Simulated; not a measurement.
Antifluorite Na2O was calculated with PBE0 (plane waves, PAW).

Numerical settings: plane-wave cutoff 460 eV, 8×8×8 k mesh, Fermi–Dirac smearing 0.01 eV, scalar-relativistic PAW data made under PBE.

The volume scan:

```
V (Å³/atom)  E − E_lowest (meV/atom)  P (GPa)
-----------  -----------------------  -------
13.212                          6.40     3.03
13.560                          1.59     1.44
13.908                          0.00     0.05
14.105                          0.38    -0.66
14.603                          4.96    -2.24
```

**Question.** Estimate the bulk modulus from the pressures at 13.560 and 14.105 Å³/atom, and compare it with a fit to all energies.

**Answer.** B = −V dP/dV. Between V = 13.560 and 14.105 Å³/atom, dP/dV = (-0.66 − (1.44))/(14.105 − 13.560) = -3.85 GPa per Å³/atom; at the midpoint 13.832 Å³/atom this gives B ≈ 53.3 GPa. The third-order Birch–Murnaghan fit gives V0 = 13.922 Å³/atom, B0 = 51.8 GPa, B′ = 4.2, which lies 3 % below that estimate.

Measured, for comparison: equilibrium volume per atom 14.25 Å³/atom (room temperature, no zero-point or thermal correction; as tabulated in Shukla et al. (1998), arXiv:cond-mat/9803380). Computed (rounded) less measured: equilibrium volume per atom -2.3 %.

Static lattice: no zero-point or thermal effects.
